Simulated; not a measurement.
Take Cs2AgBiBr6 (space group Fm-3m, No. 225; a = 11.1874 Å) as the base. Axes: x, y, z lie along the cube axes.

Structures relaxed with PBEsol (plane waves to 420 eV, PAW, no spin-orbit coupling).

Base:

Simulated powder pattern, Mo Kα, λ = 0.71073 Å (kinematic, ideal powder, no thermal factors, no anomalous dispersion; the 10 strongest lines at most, above 2 %, up to 2θ = 40°):

| 2θ (°) | I/Imax (%) | hkl |
|---|---|---|
| 7.28 | 22 | (200) |
| 10.31 | 69 | (220) |
| 12.63 | 32 | (222) |
| 14.60 | 100 | (400) |
| 17.90 | 35 | (422) |
| 20.70 | 78 | (440) |
| 25.43 | 29 | (444) |
| 27.50 | 21 | (642) |
| 33.01 | 39 | (840) |
| 36.27 | 29 | (844) |

It is then changed as follows: biaxial strain −3.00 %, plane normal [001], relaxed out of plane (Cartesian); in-plane vectors clamped, the third vector and the atoms free.

After the change:

Simulated powder pattern, Mo Kα, λ = 0.71073 Å (kinematic, ideal powder, no thermal factors, no anomalous dispersion; the 10 strongest lines at most, above 2 %, up to 2θ = 40°):

```tsv
2θ (°)	d (Å)	I/Imax (%)	hkl
10.35	3.939	74	(202)
10.63	3.837	35	(220)
12.80	3.188	50	(222)
14.25	2.864	58	(004)
15.05	2.713	100	(400)
18.30	2.234	36	(422)
20.79	1.970	84	(404)
21.35	1.918	39	(440)
25.77	1.594	45	(444)
37.10	1.117	29	(844)
```

The indices refer to the base's conventional cell; one index is shown for lines that coincide. The space group is now I4/mmm (No. 139).

Whether these cells are dynamically stable was not tested.

The program is a quantum-chemistry and plane-wave code.
